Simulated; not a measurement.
System: Al vacancy in TiAl3 (I4/mmm) (neutral cell). Computed with PBE, PAW (plane waves to 420 eV).

Cell of 72 host sites held at the relaxed PBE lattice; a 2×2×2 k-point mesh shifted by half a step; Fermi-Dirac width 0.10 eV, spin-restricted; finite-size errors left in. Static, classical nuclei. Forms of the defect that were not tried may lie lower.

Barriers: single points on a 3×3×4 k-point mesh shifted by half a step at the bands' geometries.

Relaxed starting cell (atoms counted from 1):

```yaml
crystal:
  lattice:
    - [11.54655, 0.00000, 0.00000]
    - [0.00000, 11.54655, 0.00000]
    - [0.00000, 0.00000, 8.61165]
  atoms:
    - { symbol: Ti, position: [0.99848, 0.99921, 0.00070] }
    - { symbol: Ti, position: [0.99848, 0.33434, 0.00073] }
    - { symbol: Ti, position: [0.00021, 0.66682, 0.00071] }
    - { symbol: Ti, position: [0.33367, 0.99925, 0.00079] }
    - { symbol: Ti, position: [0.33360, 0.33433, 0.00071] }
    - { symbol: Ti, position: [0.33190, 0.66680, 0.00071] }
    - { symbol: Ti, position: [0.66607, 0.00092, 0.00074] }
    - { symbol: Ti, position: [0.66608, 0.33265, 0.00072] }
    - { symbol: Ti, position: [0.66604, 0.66677, 0.00073] }
    - { symbol: Al, position: [0.16603, 0.49771, 0.00072] }
    - { symbol: Al, position: [0.16604, 0.83590, 0.00076] }
    - { symbol: Al, position: [0.49702, 0.16679, 0.00078] }
    - { symbol: Al, position: [0.49986, 0.50054, 0.00075] }
    - { symbol: Al, position: [0.49992, 0.83296, 0.00076] }
    - { symbol: Al, position: [0.83518, 0.16680, 0.00070] }
    - { symbol: Al, position: [0.83224, 0.50061, 0.00070] }
    - { symbol: Al, position: [0.83220, 0.83296, 0.00072] }
    - { symbol: Al, position: [0.00012, 0.16674, 0.24825] }
    - { symbol: Al, position: [0.99948, 0.50019, 0.25074] }
    - { symbol: Al, position: [0.99949, 0.83348, 0.25067] }
    - { symbol: Al, position: [0.33187, 0.16677, 0.24800] }
    - { symbol: Al, position: [0.33258, 0.50016, 0.25071] }
    - { symbol: Al, position: [0.33262, 0.83341, 0.25069] }
    - { symbol: Al, position: [0.66604, 0.16677, 0.25111] }
    - { symbol: Al, position: [0.66607, 0.49986, 0.25084] }
    - { symbol: Al, position: [0.66604, 0.83371, 0.25089] }
    - { symbol: Al, position: [0.16608, 0.00100, 0.24808] }
    - { symbol: Al, position: [0.16600, 0.33263, 0.24794] }
    - { symbol: Al, position: [0.16604, 0.66682, 0.25119] }
    - { symbol: Al, position: [0.49941, 0.00020, 0.25083] }
    - { symbol: Al, position: [0.49940, 0.33337, 0.25066] }
    - { symbol: Al, position: [0.49915, 0.66674, 0.25091] }
    - { symbol: Al, position: [0.83263, 0.00024, 0.25075] }
    - { symbol: Al, position: [0.83268, 0.33335, 0.25076] }
    - { symbol: Al, position: [0.83295, 0.66680, 0.25089] }
    - { symbol: Ti, position: [0.16601, 0.16677, 0.50080] }
    - { symbol: Ti, position: [0.16604, 0.49983, 0.50069] }
    - { symbol: Ti, position: [0.16607, 0.83375, 0.50071] }
    - { symbol: Ti, position: [0.49900, 0.16681, 0.50063] }
    - { symbol: Ti, position: [0.49931, 0.49999, 0.50069] }
    - { symbol: Ti, position: [0.49934, 0.83356, 0.50073] }
    - { symbol: Ti, position: [0.83311, 0.16679, 0.50079] }
    - { symbol: Ti, position: [0.83282, 0.50008, 0.50072] }
    - { symbol: Ti, position: [0.83279, 0.83358, 0.50074] }
    - { symbol: Al, position: [0.00003, 0.00068, 0.50058] }
    - { symbol: Al, position: [0.99998, 0.33285, 0.50080] }
    - { symbol: Al, position: [0.99961, 0.66683, 0.50081] }
    - { symbol: Al, position: [0.33209, 0.00069, 0.50067] }
    - { symbol: Al, position: [0.33204, 0.33288, 0.50049] }
    - { symbol: Al, position: [0.33254, 0.66678, 0.50070] }
    - { symbol: Al, position: [0.66607, 0.00042, 0.50073] }
    - { symbol: Al, position: [0.66611, 0.33319, 0.50061] }
    - { symbol: Al, position: [0.66605, 0.66680, 0.50073] }
    - { symbol: Al, position: [0.16604, 0.00093, 0.75334] }
    - { symbol: Al, position: [0.16602, 0.33256, 0.75338] }
    - { symbol: Al, position: [0.16610, 0.66672, 0.75035] }
    - { symbol: Al, position: [0.49943, 0.00027, 0.75077] }
    - { symbol: Al, position: [0.49955, 0.33332, 0.75066] }
    - { symbol: Al, position: [0.49913, 0.66677, 0.75062] }
    - { symbol: Al, position: [0.83272, 0.00019, 0.75072] }
    - { symbol: Al, position: [0.83268, 0.33335, 0.75072] }
    - { symbol: Al, position: [0.83294, 0.66681, 0.75054] }
    - { symbol: Al, position: [0.00017, 0.16682, 0.75340] }
    - { symbol: Al, position: [0.99951, 0.50010, 0.75078] }
    - { symbol: Al, position: [0.99952, 0.83341, 0.75076] }
    - { symbol: Al, position: [0.33199, 0.16683, 0.75340] }
    - { symbol: Al, position: [0.33263, 0.50002, 0.75072] }
    - { symbol: Al, position: [0.33262, 0.83342, 0.75073] }
    - { symbol: Al, position: [0.66609, 0.16677, 0.75039] }
    - { symbol: Al, position: [0.66610, 0.49985, 0.75060] }
    - { symbol: Al, position: [0.66604, 0.83371, 0.75052] }
```

End state 1 differs by these moves (Å; atoms that move under 0.08 Å are left out):

```json
[
 {"atom": "28", "element": "Al", "Δx": "0.00", "Δy": "-1.89", "Δz": "-2.08"}
]
```

**Question.** What is the computed forward and backward barriers to end state 1 (PBE, PAW)?

**Answer.** forward 1.13 eV, backward 0.89 eV; at the saddle point atom 28 has neighbours 2 Al at 2.49, Al at 2.86, Al at 3.17; 2 Ti at 2.63, Ti at 3.22 Å. The saddle point's order was not checked, and it lies on a symmetry element of the cell, where a band can be held.
